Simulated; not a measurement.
Start of a relaxation of TiTe2 on TiTe2 (TiTe2 octahedral (1T)):

```yaml
crystal:
  lattice:
    - [3.67763, 0.00000, 0.00000]
    - [-1.83882, 3.18492, 0.00000]
    - [0.00000, 0.00000, 27.39800]
  atoms:
    - { symbol: Te, position: [0.66667, 0.33333, 0.32849] }
    - { symbol: Ti, position: [0.00000, 0.00000, 0.38596] }
    - { symbol: Te, position: [0.33333, 0.66667, 0.44343] }
    - { symbol: Te, position: [0.00000, 0.00000, 0.55658] }
    - { symbol: Ti, position: [0.33333, 0.66667, 0.61405] }
    - { symbol: Te, position: [0.66667, 0.33333, 0.67152] }
```

Computed with PBE+D3(BJ) (plane waves to 420 eV, PAW). Spin–orbit coupling is left out; the runs are not spin-polarised. Its k-point mesh 15×15×1, Fermi–Dirac width 0.05 eV. A dipole correction is on.

Held fixed: the whole cell; free forces relaxed under 0.012 eV/Å.

### Question
What does it relax into, and how much energy is released?

### Answer
The energy falls by 0.682 eV, and the end has space group P-3m1, which the start had and the run cannot lower; the largest move of an atom within the cell is 0.438 Å (Te6).

```yaml
crystal:
  lattice:
    - [3.67763, 0.00000, 0.00000]
    - [-1.83882, 3.18492, 0.00000]
    - [0.00000, 0.00000, 27.39800]
  atoms:
    - { symbol: Te, position: [0.66667, 0.33333, 0.31249] }
    - { symbol: Ti, position: [0.00000, 0.00000, 0.37701] }
    - { symbol: Te, position: [0.33333, 0.66667, 0.44097] }
    - { symbol: Te, position: [0.00000, 0.00000, 0.55904] }
    - { symbol: Ti, position: [0.33333, 0.66667, 0.62300] }
    - { symbol: Te, position: [0.66667, 0.33333, 0.68752] }
```
